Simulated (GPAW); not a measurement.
Convergence series on CdBr2 (P6_3mc, 6 atoms in the cell)

```
CELL_PARAMETERS angstrom
      3.98500     0.00000     0.00000
     -1.99250     3.45111     0.00000
      0.00000     0.00000    12.56100
ATOMIC_POSITIONS crystal
  Br 0.33333 0.66667 0.00000
  Br 0.66667 0.33333 0.50000
  Cd 0.33333 0.66667 0.37500
  Cd 0.66667 0.33333 0.87500
  Br 0.00000 0.00000 0.25000
  Br 0.00000 0.00000 0.75000
```

Method: LDA (Perdew-Wang 92), GPAW PAW datasets LDA (gpaw-data 1.0.1) (plane waves; GPAW).

The starting cell comes from a database of published, mostly measured structures (it also holds non-ambient and calculated ones), without a prior relaxation at this level.

Held fixed: mode = pw; xc = LDA; kpts = 4 4 2; mesh shift (steps) = 0 0 0; occupations.name = fermi-dirac; occupations.width = 0.1 eV; convergence.density = 1e-05 e/electron; convergence.energy = 1e-05 eV/electron; symmetry.symmorphic = false; symmetry.tolerance = 0.0005; maxiter = 150. Moved along with it: nbands, convergence.bands.

ΔF is the free energy per atom less that of the last row (1100 eV).

| ecut | ΔF (meV/atom) | pressure (GPa) | largest force (eV/Å) | gap on the mesh (eV) | plane waves | bands |
|---|---|---|---|---|---|---|
| 220 eV | 240.0 | -4.24 | 0.303 | 2.493 | 1290 | 30 |
| 275 eV | 192.8 | -3.38 | 0.322 | 2.494 | 1822 | 30 |
| 330 eV | 121.0 | -4.20 | 0.318 | 2.505 | 2376 | 30 |
| 385 eV | 53.3 | -3.73 | 0.317 | 2.515 | 2981 | 30 |
| 440 eV | 18.6 | -3.04 | 0.316 | 2.519 | 3643 | 30 |
| 495 eV | 5.5 | -2.64 | 0.316 | 2.520 | 4354 | 30 |
| 550 eV | 1.73 | -2.47 | 0.318 | – | 5119 | 36 |
| 630 eV | 0.77 | -2.42 | 0.317 | 2.521 | 6237 | 30 |
| 715 eV | 0.55 | -2.42 | 0.317 | 2.521 | 7528 | 30 |
| 825 eV | 0.27 | -2.42 | 0.316 | 2.520 | 9358 | 30 |
| 960 eV | 0.06 | -2.41 | 0.316 | 2.520 | 11702 | 30 |
| 1100 eV | 0.00 | -2.41 | 0.317 | 2.520 | 14335 | 30 |

Pressure within 0.2 GPa of the last row: from ecut = 550 eV on; the one before it is off by 0.23 GPa. The value it settles on is -2.4 GPa at this level of theory and with the other settings as held.

Gap on the mesh within 0.02 eV of the last row: from ecut = 330 eV on, in every row that has a gap (none is given at 550 eV). The value it settles on is 2.520 eV at this level of theory and with the other settings as held.

The gap is read on the k-point mesh of the run and can differ from the gap over the whole zone at this level.
